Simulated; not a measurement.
## Relaxation of the atoms of the (001) slab of Y (cut from a parent of space group no. 194; 4 atoms in the cell) at several settings

```
Y
1.0
    3.62122     0.00000     0.00000
   -1.81061     3.13607     0.00000
    0.00000     0.00000    22.73850
Y
4
Direct
  0.98155   0.99662   0.69218
  0.99058   0.01341   0.43314
  0.37579   0.65548   0.31246
  0.65208   0.33450   0.56222
```

Base: revPBE, PAW files made with PBE run with an electronic-structure code. Its settings: basis.ecutwfc = 30.9 Ry; kpoints.mp_grid.grid = 6 6 1; hamiltonian.xc = revpbe; hamiltonian.pseudopotentials = {kind: paw} (an earlier, softer set of the program's PAW files); scf.occupations.method = fermi_dirac; scf.occupations.width = 0.0073 Ry.

Each line gives the change from the base single point and the result:

- atoms moved at random; scf.convergence.dr2_threshold: default (1e-07 eV) → 0.001 eV; relax: default → atoms; relax.f_tol: default → 0.03 eV/Å: pressure averaged over the cell with its vacuum -0.13 GPa; largest force (vector length) 0.007 eV/Å; relaxation steps 3; free energy against the base single point -12.0 meV/atom.
- relax: default → atoms: pressure averaged over the cell with its vacuum -0.11 GPa; relaxation steps 4; free energy against the base single point -12.1 meV/atom.
- atoms moved at random; relax: default → atoms; relax.f_tol: default → 0.03 eV/Å: pressure averaged over the cell with its vacuum -0.12 GPa; largest force (vector length) 0.012 eV/Å; relaxation steps 3; free energy against the base single point -12.1 meV/atom.

The starting cell was generated: these elements placed on a structure prototype, without a prior relaxation; it need not be a known phase or ordering of this composition. The slab is cut from that crystal, and its layers stack as in double hcp, not as in yttrium's usual hcp phase. Its atoms were displaced at random for the base single point; the runs listed above relax them in the fixed cell.

Keys are those of the program.
